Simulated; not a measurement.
An unnamed-code run: InSe with a change (Se → O); Kohn–Sham DFT with the PBEsol-D3(BJ) functional, run in the unnamed code with PAW and 420 eV plane waves, scalar-relativistic without spin-orbit coupling.

Input:

Unnamed-code input:
```yaml
crystal:
  lattice:
    - [3.6615314787, 0, 0]
    - [-1.8307657393, 3.1709792773, 0]
    - [0, 0, 11.079872478]
  atoms:
    - { symbol: In, position: [0.3333333333, 0.6666666667, 0.6250969708] }
    - { symbol: In, position: [0.6666666667, 0.3333333333, 0.1250969708] }
    - { symbol: In, position: [0.6666666667, 0.3333333333, 0.3749030292] }
    - { symbol: In, position: [0.3333333333, 0.6666666667, 0.8749030292] }
    - { symbol: O, position: [0.3333333333, 0.6666666667, 0.076742798] }
    - { symbol: O, position: [0.6666666667, 0.3333333333, 0.576742798] }
    - { symbol: O, position: [0.6666666667, 0.3333333333, 0.923257202] }
    - { symbol: O, position: [0.3333333333, 0.6666666667, 0.423257202] }
basis: { ecutwfc: 420, ecutrho_ratio: 4, xc_grid: 2, fft_grid_basis: typed }
kpoints: { mp_grid: { grid: [10, 10, 3] } }
hamiltonian:
  xc: pbesol
  dispersion: d3bj
  pseudopotentials: { kind: paw }
scf: { occupations: { method: fermi_dirac, width: 0.05 }, convergence: { dr2_threshold: 0.0000000008 } }
output: { forces: true, stress: true }
checkpoint: { write: state.ck, write_every: 1000 }
```

Output:

```
WARN dft: RAYON_NUM_THREADS=2 ignored (pool sized by the plan → 2); use --threads N
Pseudopotentials: kind: paw
Pseudopotential: In, paw, valence charge 13
Pseudopotential: O, paw, valence charge 6
Functional definition: PBEsol
Crystal: 8 atoms, lattice volume = 128.644 Å³
Basis set: ecut = 420 eV, 2521 PW (Γ), exchange–correlation on 50×50×150 points (8 copies of the dense FFT grid, shifted against one another)
Bands: 46, of which v1, the nominal top of the filled ones, is band 38 counted from 1 (37 counted from 0)
Symmetry: 24 space group operations
Space group: P63/mmc (ITA 194), of the structure as read, at distance tolerance 5.0e-5 Å
k-points: 28 of 300
PAW frozen core: In, regenerated for the run's functional, and the local potential with it
PAW frozen core: O, regenerated for the run's functional, and the local potential with it
Initial density: superposition of atomic densities (neutral atoms: chi_scale 0, normalization atom), corrected by the library's trained network
Initial wavefunctions: pseudopotential atomic-orbital guess
Eigensolver: davidson
Functional: x = pbesol(κ = 0.804, μ = 0.12345679012345678), c = pbesol(β = 0.046)
SCF iter   1: F=—  HF=-24346.774981 eV  |F-HF|=—  |Δ(HF+E_count)|=         —  Δρ=1.50e-2  dr2=2.57e-1  ethr=1.77e-3  ⟨swp⟩=6.7  Hψ=5064  notcnv=0  defer=1
all-band conjugate gradients solve this SCF's bands
preconditioner: auto → LDOS
SCF iter   2: F=—  HF=-24346.794130 eV  |F-HF|=—  |Δ(HF+E_count)|=   1.91e-2  Δρ=1.76e-2  dr2=3.04e-1  ethr=3.38e-4  ⟨swp⟩=3.0  Hψ=2839  notcnv=0  defer=87
SCF iter   3: F=—  HF=-24346.715939 eV  |F-HF|=—  |Δ(HF+E_count)|=   7.82e-2  Δρ=2.38e-3  dr2=6.30e-3  ethr=3.38e-4  ⟨swp⟩=2.0  Hψ=2148  notcnv=0  defer=87
SCF iter   4: F=—  HF=-24346.714427 eV  |F-HF|=—  |Δ(HF+E_count)|=   1.51e-3  Δρ=2.41e-4  dr2=7.13e-5  ethr=8.29e-6  ⟨swp⟩=2.5  Hψ=2245  notcnv=0  defer=87
SCF iter   5: F=—  HF=-24346.714435 eV  |F-HF|=—  |Δ(HF+E_count)|=   8.15e-6  Δρ=2.75e-5  dr2=8.08e-7  ethr=9.38e-8  ⟨swp⟩=2.0  Hψ=2163  notcnv=0  defer=87
SCF iter   6: F=—  HF=-24346.714428 eV  |F-HF|=—  |Δ(HF+E_count)|=   7.73e-6  Δρ=4.77e-6  dr2=1.82e-8  ethr=1.06e-9  ⟨swp⟩=2.0  Hψ=2315  notcnv=0  defer=87
SCF iter   7: F=-24346.714428 eV  HF=-24346.714428 eV  |F-HF|=5.82e-11  |Δ(HF+E_count)|=   9.18e-9  Δρ=1.01e-6  dr2=6.58e-10  ethr=1.05e-12  ⟨swp⟩=5.0  Hψ=4968  notcnv=0
SCF 1 converged in 7 iterations: F = -24346.714428 eV  dr2 = 6.58e-10
SCF converged after 7 iterations
Free energy (F): -24346.714428 eV
Harris-Foulkes:  -24346.714428 eV  (|F-HF|=5.82e-11)
Internal energy: -24346.707296 eV  (E = F + TS)
E sigma→0 (E₀):  -24346.710862 eV
Entropy (-TS):   -0.007132 eV (-0.891 meV/atom)
Fermi energy:    9.310767 eV
--- Per-component energies (eV) ---
  E_band       = -93.194142
  E_kinetic    = 1676.498862
  E_local      = -6014.591493  (includes V_loc(G=0)·N_el)
  E_nonlocal   = 1674.835346
  E_hartree    = 2354.568641
  E_xc         = -1142.997331
  E_vxc        = -771.166909  (∫ρ·V_xc dr)
  E_paw        = -16954.820341  (= ΣΔE_a)
  E_vpaw       = -1367.915655  (= ΣTr[D̂ρ^β])
  E_aug_tail   = 0.009595  (compensation charges beyond the density's cutoff)
  E_ewald      = -5939.586294
  E_disp       = -1.709043  (pairwise vdW)
  E_core_change = 1.084762  (= ΣΔE_core)
  E_smearing   = -0.007132  (= −TS)
  E_closure    = -0.000000  (closes the sum)
  Σ components = -24346.714428   (vs F -24346.714428, Δ=0.00e0)
  [band-id]    e_kinetic+e_local+e_nonlocal+2·e_hartree+e_vxc+e_vpaw+e_augmentation_tail = -93.192972   (vs E_band -93.194142, Δ=1.17e-3)
--- Forces (eV/Å), atoms counted from 1 ---
  atom   1  In     0.00000000    -0.00000000     0.00067021
  atom   2  In     0.00000000     0.00000000     0.00067021
  atom   3  In     0.00000000     0.00000000    -0.00067021
  atom   4  In     0.00000000    -0.00000000    -0.00067021
  atom   5  O      0.00000000     0.00000000     0.00070382
  atom   6  O      0.00000000    -0.00000000     0.00070382
  atom   7  O     -0.00000000    -0.00000000    -0.00070382
  atom   8  O      0.00000000     0.00000000    -0.00070382
  max |Σ_I F_I| component: 2.31e-17 eV/Å
--- Stress (GPa, compression-positive) ---
       -0.007987       0.000000       0.000000
       -0.000000      -0.007987       0.000000
        0.000000       0.000000       0.009119
  P = ⅓ Tr σ = -0.0023 GPa (-0.023 kbar)
  The stress holds the Pulay correction. Without it, at fixed plane waves, as pw.x and ABINIT print it: P = -0.4956 GPa
  The stress includes an estimate of the error left by incomplete SCF convergence (largest component -0.0001 GPa).
--- Band table ---
  band table: none
```

No phonon test of stability was made. All final runs are without spin polarisation. The cell was made from InSe by this change: Se → O; the result is a hypothetical phase, not in the database extracts checked. InO changed shape or symmetry markedly on relaxing and may have left the parent's structure type.
